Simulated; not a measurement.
# Pressure series in AlN

Start from AlN in the rock salt structure (space group Fm-3m, No. 225; a = 4.045 Å; a cell from a computed database, its experimental status unchecked).

Cell and atoms are relaxed at each pressure.

Computed with PBEsol (PAW, scalar-relativistic without spin-orbit coupling).

Notes on the quantities. enthalpy: H = E + PV relative to the base's energy.

```tsv
case	band gap	enthalpy	electron mass	volume per atom
base	4.55 eV	–	0.58 mₑ along k, 0.33 mₑ across (at X)	8.27 Å³
pressure −2 GPa	?	-0.10 eV/atom	?	?
pressure −1 GPa	4.51 eV	-0.05 eV/atom	0.58 mₑ along k, 0.33 mₑ across (at X)	8.31 Å³
pressure 0.3 GPa	4.56 eV	+0.02 eV/atom	0.58 mₑ along k, 0.33 mₑ across (at X)	8.27 Å³
pressure 0.7 GPa	4.57 eV	+0.04 eV/atom	0.58 mₑ along k, 0.34 mₑ across (at X)	8.25 Å³
pressure 1.5 GPa	4.60 eV	+0.08 eV/atom	0.58 mₑ along k, 0.34 mₑ across (at X)	8.23 Å³
pressure 3 GPa	4.65 eV	+0.15 eV/atom	0.58 mₑ along k, 0.34 mₑ across (at X)	8.18 Å³
pressure 5 GPa	4.72 eV	+0.26 eV/atom	0.59 mₑ along k, 0.34 mₑ across (at X)	8.12 Å³
pressure 7.5 GPa	4.81 eV	+0.38 eV/atom	0.59 mₑ along k, 0.34 mₑ across (at X)	8.05 Å³
pressure 10 GPa	4.89 eV	+0.51 eV/atom	0.59 mₑ along k, 0.34 mₑ across (at X)	7.99 Å³
```

**Question.** Fill in the withheld entries from the trend.

**Answer.** 
- pressure −2 GPa, band gap: 4.47 eV
- pressure −2 GPa, electron mass: 0.61 mₑ along k, 0.33 mₑ across (at X)
- pressure −2 GPa, volume per atom: 8.34 Å³

Load acts through the strain it causes; cell and atoms are relaxed under it. Masses are band curvatures over ±0.01 Å⁻¹ around the edge. Along k means along the line from Γ to the band edge. No phonon test of stability was made. No other phases were tried under pressure. This is not the structure that AlN has at room temperature and ambient pressure.
